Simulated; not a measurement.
Base system: ZnO in the wurtzite structure (space group P6_3mc, No. 186; a = 3.231 Å, c = 5.216 Å). Axes: x lies along a and z along c of the hexagonal cell.

The change: the cell is stretched by 2.12 % along y with no lateral relaxation; the atoms relax in the strained cell.

Levels (PAW, earlier PAW set): PBEsol (420 eV, scalar-relativistic without spin-orbit coupling); r2SCAN (500 eV, no SOC).

The geometry is relaxed with PBEsol.

| Property | Result |
|---|---|
| PBEsol gap character | direct at Γ |
| PBEsol electron mass | 0.12 mₑ along x, 0.13 mₑ along y, 0.13 mₑ along z (at Γ) |
| PBEsol lowest conduction level above the VBM at special points | Γ 0.66 eV; Z 3.33 eV; R 5.56 eV; T 5.57 eV |

### Question
Predict the gap character, electron mass and lowest conduction level above the VBM at special points from r2SCAN.

### Answer
The gap character remains direct at Γ; the electron mass becomes 0.19 mₑ (at Γ) (PBEsol: 0.12 mₑ along x, 0.13 mₑ along y, 0.13 mₑ along z (at Γ)); the lowest conduction level above the VBM at special points changes from Γ 0.66 eV; Z 3.33 eV; R 5.56 eV; T 5.57 eV to Γ 1.19 eV; Z 3.88 eV; R 6.23 eV; T 6.24 eV.

Single points use the geometry relaxed with PBEsol. Effective masses come from finite differences of ±0.01 Å⁻¹. No phonon test of stability was made. k-point labels follow each cell's own Brillouin zone.
